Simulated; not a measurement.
```
CELL_PARAMETERS angstrom
      1.58919    -8.16895    -5.01766
     -1.57517     8.17354    -5.02073
      7.83761     2.70870     5.00703
ATOMIC_POSITIONS crystal
  Al 0.58420 0.24918 0.33493
  Si 0.33731 0.38031 0.21029
  Al 0.83583 0.87757 0.21143
  Al 0.33380 0.87586 0.70744
  Al 0.58193 0.49645 0.58306
  Al 0.08551 0.00173 0.58485
  Al 0.33047 0.62572 0.45616
  Al 0.82942 0.12154 0.45611
  Al 0.08316 0.75352 0.33321
  Si 0.57963 0.99770 0.08184
  Al 0.33626 0.12530 0.95720
  Al 0.58214 0.74923 0.83266
  Mg 0.08412 0.24845 0.83338
  Al 0.83025 0.37340 0.70363
  Mg 0.08758 0.50243 0.08424
  Al 0.83662 0.62903 0.95939
  Al 0.17009 0.00184 0.16797
  Al 0.91535 0.12722 0.03906
  Al 0.42086 0.62138 0.04147
  Al 0.91360 0.62939 0.54294
  Al 0.17226 0.25645 0.41982
  Al 0.66767 0.74901 0.41771
  Mg 0.91702 0.37370 0.28738
  Al 0.41547 0.87772 0.29374
  Si 0.67073 0.50605 0.17074
  Si 0.16103 0.75059 0.90950
  Al 0.91333 0.87156 0.79100
  Mg 0.16680 0.49866 0.66648
  Al 0.67005 0.00229 0.66839
  Al 0.41398 0.12361 0.54201
  Al 0.67027 0.24765 0.91928
  Al 0.41921 0.37542 0.79468
  N  0.39221 0.06253 0.33302
  N  0.15835 0.19437 0.20579
  N  0.64955 0.67966 0.20938
  N  0.14167 0.70291 0.71896
  N  0.39542 0.30877 0.58550
  N  0.89077 0.81205 0.58458
  N  0.15529 0.43525 0.45373
  N  0.63690 0.92582 0.45244
  N  0.87783 0.56848 0.32843
  N  0.38405 0.81003 0.06884
  N  0.14890 0.93004 0.96001
  N  0.40942 0.56248 0.84614
  N  0.87964 0.04070 0.83471
  N  0.63685 0.18443 0.70797
  N  0.88168 0.29488 0.06674
  N  0.65080 0.43941 0.97593
  N  0.48271 0.32351 0.17048
  N  0.25582 0.44228 0.06409
  N  0.71602 0.93572 0.04883
  N  0.22379 0.93304 0.54159
  N  0.47417 0.55006 0.40800
  N  0.97775 0.06031 0.41552
  N  0.23299 0.69989 0.30367
  N  0.69801 0.15660 0.27538
  N  0.97652 0.81561 0.16461
  N  0.48220 0.05549 0.92754
  N  0.24007 0.17865 0.79124
  N  0.47541 0.80962 0.66824
  N  0.95138 0.29646 0.65336
  N  0.72363 0.43440 0.53742
  N  0.98104 0.57650 0.90496
  N  0.72322 0.68010 0.79090
```

Computed with PBE (plane waves to 420 eV, PAW). No spin–orbit coupling; PBE gaps are too small against experiment. Its k-point mesh 3×3×3, Fermi–Dirac width 0.01 eV.

**Question.** Give the composition and order of this alloy cell, and its volume, bond lengths and gap.

**Answer.** A 64-atom cell of (Al,Mg,Si)N started in the wurtzite structure, site fractions Al 0.750, Mg 0.125, Si 0.125, short-range order 0.00 in the first shell of the mixed sites (0 is random, a negative value favours unlike neighbours), space group P1 at the end.
```
Item                                                                                   Value
----------------------------------------------  --------------------------------------------
volume per atom                                                                     10.73 Å³
Al–N bonds                                      1.910 Å on average, from 1.791 to 2.031 (96)
N–Si bonds                                      1.794 Å on average, from 1.700 to 1.874 (16)
Mg–N bonds                                      2.049 Å on average, from 1.988 to 2.131 (16)
PBE gap over the mesh and listed points off it                                       3.39 eV
```
